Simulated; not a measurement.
# Point defect Ba_Zr in metastable polar orthorhombic ZrO2

All values below come from PBE, PAW (plane waves to 420 eV). The supercell holds 96 host sites (2×2×2 repeats of a cell of 12 atoms), with a 2×2×2 shifted k-point sampling for the final energies. Site at the start: the Zr site. Finite-size correction: monopole term and site-potential alignment. Dielectric constants: PBE linear response of the host. Finite-size and sampling errors can reach tenths of an eV here. Spin–orbit coupling is left out. Each state is the lowest found from its start.

Formation energies E_f are given with the Fermi level at the valence-band maximum. Chemical conditions: O-rich (Δμ(Zr) = -10.19 eV, Δμ(Ba) = -5.65 eV, bounded by BaO2 (I4/mmm); only phases computed here count, gases as isolated molecules at 0 K). The stable ternary BaZrO3 isn't among them; it would bound Δμ(Ba) lower and raise every E_f alike, leaving the transition levels unchanged. Reference phases: Ba: bcc Ba, Zr: hcp Zr.

Charges with a result: +1, 0, −1, −2. Others weren't obtained, and one of them could lie lower, also by skipping a charge.

```
charge         moment (μB)  point group  largest move off a lattice site (Å)  image correction with alignment (eV)  E_f, O-rich (eV)
------  ------------------  -----------  -----------------------------------  ------------------------------------  ----------------
+1†                    1.0            –                                 1.10                                  0.09                 –
0       not spin-polarised           C1                                 1.14                                  0.00              2.95
−1                     1.0           C1                                 0.58                                  0.03              3.71
−2      not spin-polarised           C1                                 0.49                                  0.16              4.20
```

† Not settled in this cell, so no level is given: charge +1: level within 0.1 eV of a band edge or past it.

Point groups are those of the whole cell at tolerances of 0.03 and 0.1 Å ("near" where only the looser one holds); none is given for unsettled states.

Transition levels above the valence-band maximum: ε(0/−1) = 0.76 eV; ε(−1/−2) = 0.49 eV. On the lower envelope of the bound states, inside the gap: (0/−2) at 0.62 eV; the others aren't thermodynamic.

Flagged in the runs: a host whose relaxation on this sampling wasn't shown to rest, a strain field that reaches the edge of the cell.

All states together cost very roughly 4 core-hours.
